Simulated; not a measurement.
Starting structure for a constructed model of the (0001) surface of hcp Ru, (√3x√3)R30° layer of N, one a cell, in the other hollow (bottom of the slab: a bare face, its two planes held).

```
CELL_PARAMETERS angstrom
      4.08210     2.35680     0.00000
     -4.08210     2.35680     0.00000
      0.00000     0.00000    28.50000
ATOMIC_POSITIONS crystal
  Ru 0.33333 0.00000 0.28248
  Ru 0.66667 0.66667 0.28248
  Ru 0.00000 0.33333 0.28248
  Ru 0.33333 0.33333 0.35780
  Ru 0.66667 0.00000 0.35780
  Ru 0.00000 0.66667 0.35780
  Ru 0.33333 0.00000 0.43311
  Ru 0.66667 0.66667 0.43311
  Ru 0.00000 0.33333 0.43311
  Ru 0.33333 0.33333 0.50843
  Ru 0.66667 0.00000 0.50843
  Ru 0.00000 0.66667 0.50843
  Ru 0.33333 0.00000 0.58375
  Ru 0.66667 0.66667 0.58375
  Ru 0.00000 0.33333 0.58375
  Ru 0.33333 0.33333 0.65906
  Ru 0.66667 0.00000 0.65906
  Ru 0.00000 0.66667 0.65906
  N  0.33333 0.66667 0.71752
```

Calculation: PBE (plane waves to 420 eV, PAW).

Set-up: 19 atoms, 12.4 Å thick at the start; mesh 9x9x1; 0.1 eV smearing; dipole correction on; 6 atoms held, the rest relaxed; symmetry of the start imposed; no spin, no spin-orbit, no U. Held atoms (counted from 1): 1, 2, 3, 4, 5, 6.

Which atoms move most when this structure relaxes, how far, and what energy is gained?

the energy falls by 1.57 eV. In PBE it lies 0.22 eV a 1x1 cell over the lowest computed structure of the same composition ((√3x√3)R30° layer of N, one a cell, on the site that continues the host's stacking). Moves over a fifth of the largest (Å, atoms counted from 1):

| atom | Δx | Δy | Δz |
|---|---|---|---|
| N19 | 0.00 | 0.00 | -0.44 |

Path of the relaxation:

```csv
step,E − E_final (eV),largest force component (eV/Å)
1,1.573,4.703
2,0.386,3.131
3,0.064,1.013
4,0.013,0.249
5,0.000,0.037
6,0.000,0.010
```
